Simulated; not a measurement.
Functionals compared on F on the 1x1 (110) surface of 3C silicon carbide (cut with top plane C + Si), one in a 2x2 cell, started at the site 'over C at depth 1.5 Å', in the program (plane waves, PAW). The structure was relaxed with PBE; the other rows are single points on it, each with its references at the same level. Cutoff 420 eV (500 eV for r2SCAN).

Model: 49-atom slab, 7.7 Å thick at the start under the adsorbate (thin: gaps and levels are the slab's own), 3x3x1 mesh, Fermi-Dirac 0.01 eV, dipole correction, 24 atoms held, the rest relaxed; start symmetry kept, larger cells not searched; spin-polarised, ending with about 1.0 μB a cell; orders that need a larger cell were not tried, no spin-orbit, no U, no dispersion correction. At the end it is bonded to Si. In PBE it is, or lies within 0.03 eV of, the lowest of the starts that converged. These notes are the PBE run's. RPBE: The program's check for a lower electronic state was not made. r2SCAN: The program's check for a lower electronic state was not made. Adsorption energies are against ½ F2(g). A negative adsorption energy means that the adsorbate is more stable on the surface than in its reference.

```tsv
functional	adsorption energy (eV)	magnetic moment of the cell (μB)	rough cost of the single point
PBE	-4.14	1.00	–
RPBE	-4.01	1.00	around 4 core-minutes (rough)
r2SCAN	…	1.00	around 8 core-minutes (rough)
```

Question: Fill in the missing entries.

Answer: 
- r2SCAN, adsorption energy (eV): -4.51

The program is a code for electronic structure.
